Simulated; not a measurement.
## Gaps of 9 crystals under uniaxial stress along [110]

Cells relaxed with PBEsol to the stress (compression positive), bands by PBEsol with spin-orbit coupling, rigid bands (plane waves, PAW). The strain is along the load.

```csv
Crystal,gap unloaded (eV),tension (GPa),strain (%),gap (eV),compression (GPa),strain (%),gap (eV)
diamond-structure Si (Fd-3m),0.448,-1.00,0.64,0.397,1.00,-0.63,0.392
zincblende InP (F-43m),0.542,-1.00,1.16,0.484,2.00,-2.19,0.489
zincblende GaP (F-43m),1.427,-2.00,1.50,1.294,1.00,-0.71,1.372
zincblende BeTe (F-43m),1.541,-1.00,0.99,1.481,1.00,-0.93,1.477
rocksalt TlBr (Fm-3m),1.600,-1.00,8.20,1.330,1.00,-9.39,1.113
rocksalt MgSe (Fm-3m),1.636,-1.00,0.96,1.570,2.00,-1.77,1.567
zincblende ZnS (F-43m),2.067,-1.00,1.07,2.023,2.00,-2.03,2.022
zincblende BeSe (F-43m),2.322,-1.00,0.74,2.278,1.00,-0.71,2.275
rocksalt MgS (Fm-3m),2.697,-1.00,0.77,2.633,2.00,-1.44,2.639
```

### Question
Work out the change of the gap per unit strain on each side. Which crystal answers most strongly to tension, and does the size follow the gap?

### Answer
| Crystal | tension (eV) | compression (eV) |
|---|---|---|
| Si (Fd-3m) | -8.0 | 8.9 |
| InP (F-43m) | -5.0 | 2.4 |
| GaP (F-43m) | -8.9 | 7.7 |
| BeTe (F-43m) | -6.1 | 6.9 |
| TlBr (Fm-3m) | -3.3 | 5.2 |
| MgSe (Fm-3m) | -6.9 | 3.9 |
| ZnS (F-43m) | -4.1 | 2.2 |
| BeSe (F-43m) | -5.9 | 6.6 |
| MgS (Fm-3m) | -8.3 | 4.0 |

Strongest under tension, with those that 0.01 eV in the gaps can't tell from it: Si (Fd-3m), GaP (F-43m), MgS (Fm-3m). The rank correlation of the size under tension with the unloaded gap is -0.10. In 9 of 9 crystals the two values differ in sign, which marks a turning point of the gap near zero load.

Gaps are resolved to about 0.01 eV, and the values are means up to the load shown; the lowest valley can differ between crystals and loads. Every relaxation keeps its starting phase, so transitions and fracture can't show.

TlBr (Fm-3m) is not the form stable at room temperature and pressure; it is a metastable, high-pressure, high- or low-temperature or hypothetical form.
